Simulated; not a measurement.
rock salt MgSe, (110) cell, on its own PBE lattice.

```yaml
crystal:
  lattice:
    - [3.89453, 0.00000, 0.00000]
    - [0.00000, 5.50740, 0.00000]
    - [0.00000, 0.00000, 3.89453]
  atoms:
    - { symbol: Mg, position: [0.00000, 0.00000, 0.00000] }
    - { symbol: Se, position: [0.00000, 0.50000, 0.00000] }
    - { symbol: Mg, position: [0.50000, 0.50000, 0.50000] }
    - { symbol: Se, position: [0.50000, 0.00000, 0.50000] }
```

Levels used, each named beside its values: PBE (plane waves to 420 eV, PAW); PBE with spin-orbit coupling (plane waves to 420 eV, PAW); HSE06 (plane waves to 420 eV, PAW). Geometries and values that name no level are of the first. Values not marked SOC have no spin–orbit coupling; PBE gaps are too small against experiment. Its k-point mesh 8×6×8, Fermi–Dirac width 0.01 eV. HSE06 ran on meshes of its own (5×4×5); its edges and gaps are taken over the mesh and over extra points off it, mostly where PBE has its edges.

All levels ran on one geometry.

| level | mesh | gap (eV) | valence edge over the mean potential (eV) | conduction edge (eV) |
|---|---|---|---|---|
| PBE | 8×6×8 | 1.77 | 2.60 | 4.38 |
| HSE06 | 5×4×5 | … | … | … |
| PBE+SOC | 8×6×8 | 1.64 | 2.74 | 4.38 |

### Question
Complete the blanks.

### Answer

- HSE06, gap (eV): 2.62
- HSE06, valence edge over the mean potential (eV): 2.03
- HSE06, conduction edge (eV): 4.65
